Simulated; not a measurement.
Input and output of a self-consistent single point for HfH2 (P1, 3 atoms in the cell) (unnamed code).

Method: PBEsol with spin-orbit coupling, PAW files made with PBE (plane waves; the unnamed code).

```
HfH2
1.0
   -1.73070     1.73070     2.14480
    1.73070    -1.73070     2.14480
    1.73070     1.73070    -2.14480
Hf H
1 2
Cartesian
 -0.01458   0.03464   0.00340
  1.75578  -0.00853   1.05214
 -0.01050   1.70459   1.08926
```

Reference input (self-consistent single point, DFT, PBEsol, plane waves, PAW files made with PBE): kpoints.mp_grid.grid = 10 10 11; hamiltonian.xc = pbesol; hamiltonian.pseudopotentials = {kind: paw} (an earlier, softer set of the program's PAW files); scf.occupations.method = gaussian; scf.occupations.width = 0.1 eV. This run's input differs from it in these lines:

Unnamed-code input:
```diff
@@ -14,3 +14,6 @@
   xc: pbesol
-  pseudopotentials: { paw: { folder: ./paw }, kind: paw }
+  pseudopotentials: { paw: { folder: ./paw }, kind: paw_fr }
+magnetization:
+  noncollinear: true
+  spin_orbit: true
 scf:
```

Output (repeated stretches shortened):

```
SCF iter   1: F=—  HF=-15650.787804 eV  |F-HF|=—  |Δ(HF+E_count)|=         —  Δρ=9.75e-2  dr2=1.99e0  dr2_m=0.00e0 (ungated)  ethr=3.10e-3  |M|=0.00e0 ∫|m|=0.00e0 μB  |m|>n=0.0e0 m-floor=0.0e0 τ_xc=0.0e0  β_m=0.30  ⟨swp⟩=5.8  Hψ=87213  notcnv=0  defer=21
all-band conjugate gradients solve this SCF's bands
preconditioner: auto → Kerker (q_TF=auto, 2.768 Å⁻¹)
spin=Noncollinear: Kerker preconditioning applied to the charge; magnetization (m_x, m_y, m_z) channels mix plain (no charge-response kernel on spin).
   [... lines left out ...]
SCF iter   8: F=—  HF=-15649.993198 eV  |F-HF|=—  |Δ(HF+E_count)|=   9.74e-8  Δρ=2.10e-5  dr2=1.36e-7  dr2_m=0.00e0 (ungated)  ethr=8.52e-9  |M|=0.00e0 ∫|m|=0.00e0 μB  |m|>n=0.0e0 m-floor=0.0e0 τ_xc=0.0e0  β_m=0.98  ⟨swp⟩=2.8  Hψ=32443  notcnv=0  defer=1452
SCF iter   9: F=-15649.993198 eV  HF=-15649.993198 eV  |F-HF|=1.74e-9  |Δ(HF+E_count)|=   2.25e-8  Δρ=4.37e-6  dr2=5.56e-9  dr2_m=0.00e0 (ungated)  ethr=3.57e-10  |M|=0.00e0 ∫|m|=0.00e0 μB  |m|>n=0.0e0 m-floor=0.0e0 τ_xc=0.0e0  ⟨swp⟩=11.1  Hψ=100387  notcnv=0
SCF 1 converged in 9 iterations: F = -15649.993198 eV  dr2 = 5.56e-9
Magnetization: |M| = 0.0000 μB,  M = (+0.0000, +0.0000, +0.0000) μB
Absolute magnetization: 0.0000 μB (∫|m|)
  site 0: m = (+0.0000, +0.0000, +0.0000) μB, |m| = 0.0000 μB  (R = 0.82 Å)
  site 1: m = (+0.0000, +0.0000, +0.0000) μB, |m| = 0.0000 μB  (R = 0.82 Å)
  site 2: m = (+0.0000, +0.0000, +0.0000) μB, |m| = 0.0000 μB  (R = 0.82 Å)
Free energy (F): -15649.993198 eV
Internal energy: -15649.990869 eV  (E = F + TS)
E sigma→0 (E₀):  -15649.992034 eV
Entropy (-TS):   -0.002329 eV (-0.776 meV/atom)
Fermi energy:    17.115715 eV
--- Forces (eV/Å), atoms counted from 1 ---
  atom   1  Hf     0.19636351    -0.40237298    -0.07849574
  atom   2  H     -0.21053061     0.15112829     0.14944654
  atom   3  H      0.01416690     0.25124483    -0.07095083
--- Stress (GPa, compression-positive) ---
       -0.710869      -0.124944      -1.267989
       -0.124944      -2.261240       0.332436
       -1.267989       0.332436      -1.547956
  P = ⅓ Tr σ = -1.5067 GPa (-15.067 kbar)
  The stress holds the Pulay correction. Without it, at fixed plane waves, as pw.x and ABINIT print it: P = -1.7021 GPa
```

The run converged in 9 iterations. Against the reference run the pressure goes from -1.23 to -1.51 GPa and the largest force moves little (0.457 to 0.455 eV/Å).

The starting cell comes from a database of computed structures (which also holds hypothetical and non-ambient phases and stackings), without a prior relaxation at this level. Its atoms were displaced at random from the sites of space group no. 139. The unnamed code's pressure includes its estimate of the finite-basis (Pulay) stress.

Cost on one core of a shared machine: roughly 90 s.
